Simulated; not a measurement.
## The (0001) surface of wurtzite CdS in its 1x1 cell (cut with top plane Cd, bottom plane S), relaxed from an ideal cut (the real face may reconstruct), with unlike faces, outermost plane spacing 0.84 Å in the ideal cut (in the relaxation 2 Cd–S bonds formed; 1 Cd–S bonds broke; Cd2S2 came loose; Cd2S2 came loose; S ended outermost)

Computed with r2SCAN, at the PBE geometry (plane waves to 500 eV, PAW).

Set-up: 8 atoms, Cd4S4, 11.1 Å thick at the start; mesh 7x7x1; 0.025 eV smearing; dipole correction on; single point; on the structure that PBE left under its start's symmetry; no spin, no spin-orbit, no U.

surface energy (mean of two unlike faces): 0.67 J/m²
gap of the slab on its k-mesh: 2.14 eV
highest filled level below the top vacuum level: 6.40 eV
cost: about 50 core-seconds (a rough figure)
